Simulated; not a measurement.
monoclinic ZrO2: the defect Mg interstitial

Calculation: PBE, PAW (plane waves to 420 eV). A 2×2×2 supercell of 96 sites was used; the energies come from a 2×2×2 shifted sampling of its zone. Site at the start: void with 3O nearest, no. 1. Charged cells carry a point-charge image correction with potential alignment at far atoms. Dielectric constants: PBE linear response of the host. These values are not converged in cell size to better than tenths of an eV.  Spin–orbit coupling is left out. Each state is the lowest found from its start.

Formation energies E_f are given with the Fermi level at the valence-band maximum. Chemical conditions: O-rich (Δμ(Mg) = -5.37 eV, bounded by rock-salt MgO; only phases computed here count, gases as isolated molecules at 0 K); Zr-rich (Δμ(Mg) = -0.24 eV, bounded by rock-salt MgO; only phases computed here count, gases as isolated molecules at 0 K). Reference phases: Mg: hcp Mg.

The name describes the start; the neighbours show where the added atom ended.

| charge | moment (μB) | point group | largest move off a lattice site (Å) | neighbours of the added atom at the end (Å) | image correction with alignment (eV) | E_f, O-rich (eV) | E_f, Zr-rich (eV) |
|---|---|---|---|---|---|---|---|
| +2 | not spin-polarised | C1 | 0.37 | O 1.91, O 1.95, O 2.03, O 2.04, O 2.12, Zr 2.57, Zr 2.76 | 0.58 | 1.40 | -3.73 |
| +1* | 0.9 | C1 | 0.36 | O 1.92, O 1.95, O 2.03, O 2.04, O 2.12, Zr 2.57, Zr 2.74 | – | – | – |
| 0* | not spin-polarised | C1 | 0.35 | O 1.93, O 1.95, O 2.02, O 2.04, O 2.12, Zr 2.57, Zr 2.73 | – | – | – |

* At this level the carrier isn't localised at the defect: at charge +1 electrons occupy the conduction band; at charge 0 electrons occupy the conduction band. Such a state is shallow or no state of the defect, and this cell gives it no level.

Point groups are those of the whole cell at tolerances of 0.03 and 0.1 Å ("near" where only the looser one holds); none is given for unsettled states.

Flagged in the runs: a host whose relaxation on this sampling wasn't shown to rest, a strain field that reaches the edge of the cell.
